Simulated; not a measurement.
Here is the system:

```
WC
1.0
    2.91268     0.00000     0.00000
   -1.45634     2.52245     0.00000
    0.00000     0.00000     2.82118
W C
1 1
Direct
  0.00000   0.00000   0.00000
  0.33333   0.66667   0.50000
```

No spin polarisation.

All numbers come from r2SCAN, PAW, 500 eV (without spin-orbit coupling). Settings: 23×23×20 k-points, 0.1 eV Fermi–Dirac smearing.

Task: Estimate the band gap.

Result: Zero.

Task: Predict the stress (xx, yy, zz, yz, xz, xy; compression positive).

Result: (0.9, 0.9, 5.1, 0.0, 0.0, 0.0) GPa.

Task: What is the computed space group?

Result: P-6m2 (No. 187).

The cells carry an imposed strain or load. No phonon test of stability was made. All final runs are without spin polarisation. The cell was made from WC (space group P-6m2, No. 187) by this change: uniaxial strain ε_zz = −0.50 %.
